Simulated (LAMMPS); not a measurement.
One boundary with two potentials: a symmetric tilt boundary about [001] in FeAl (CsCl type), boundary plane (210) of one grain on (2-10) of the other, Σ5.

Potentials compared:
- EAM-type AlFe_mm.eam.fs: classical force field (static), pair style eam/fs, file AlFe_mm.eam.fs (LAMMPS); Mendelev, Srolovitz, Ackland and Han, J Mater Res 20, 208-218 (2005)
- MEAM MoCoNiVFeAlCr_2nn.meam: classical force field (static), pair style meam, file MoCoNiVFeAlCr_2nn.meam (LAMMPS); Wang, J., Kwon, H., Kim, H.S. et al. A neural network model for high entropy alloy design. npj Comput Mater 9, 60 (2023).

```
potential                       energy  excess volume  lattice constant
---------------------------  ---------  -------------  ----------------
EAM-type AlFe_mm.eam.fs      1.12 J/m²         0.52 Å           2.851 Å
MEAM MoCoNiVFeAlCr_2nn.meam  1.00 J/m²         0.49 Å           2.919 Å
```

Caution: the potential EAM-type AlFe_mm.eam.fs is made for dilute Fe in Al.
